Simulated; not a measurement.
A computed series for Cd: response to strain

Start from Cd in the hcp (Mg type) structure (space group P6_3/mmc, No. 194; a = 3.029 Å, c = 5.759 Å; relaxed with 0.1 eV smearing). Axes: x lies along a and z along c of the hexagonal cell.

Strains are applied to the cell and any free atomic positions relax.

The values are results of PBE, spin-orbit coupling left out, not measurements.

Notes on the quantities. pressure: mean of the normal stresses, compression positive; energy relative to the base: free energy F.

| variant | pressure | energy relative to the base | volume per atom |
|---|---|---|---|
| base | 0.0 GPa | 0 meV/atom | 22.89 Å³ |
| uniaxial strain ε_zz = −2.50 % | … | +1.9 meV/atom | 22.31 Å³ |
| uniaxial strain ε_zz = −1.50 % | … | +0.6 meV/atom | 22.54 Å³ |
| uniaxial strain ε_zz = −1.00 % | 0.3 GPa | +0.3 meV/atom | 22.66 Å³ |
| uniaxial strain ε_zz = −0.50 % | 0.2 GPa | +0.1 meV/atom | 22.77 Å³ |
| uniaxial strain ε_zz = +0.50 % | -0.2 GPa | +0.1 meV/atom | 23.00 Å³ |
| uniaxial strain ε_zz = +1.00 % | -0.3 GPa | +0.3 meV/atom | 23.11 Å³ |
| uniaxial strain ε_zz = +1.50 % | -0.5 GPa | +0.6 meV/atom | 23.23 Å³ |
| uniaxial strain ε_zz = +2.50 % | … | +1.6 meV/atom | 23.46 Å³ |
| uniaxial strain ε_zz = +3.00 % | -0.9 GPa | … | 23.57 Å³ |

Question: Complete the table.

Answer: 
- uniaxial strain ε_zz = −2.50 %, pressure: 0.9 GPa
- uniaxial strain ε_zz = −1.50 %, pressure: 0.5 GPa
- uniaxial strain ε_zz = +2.50 %, pressure: -0.7 GPa
- uniaxial strain ε_zz = +3.00 %, energy relative to the base: +2.3 meV/atom

Stability against distortions was not tested.
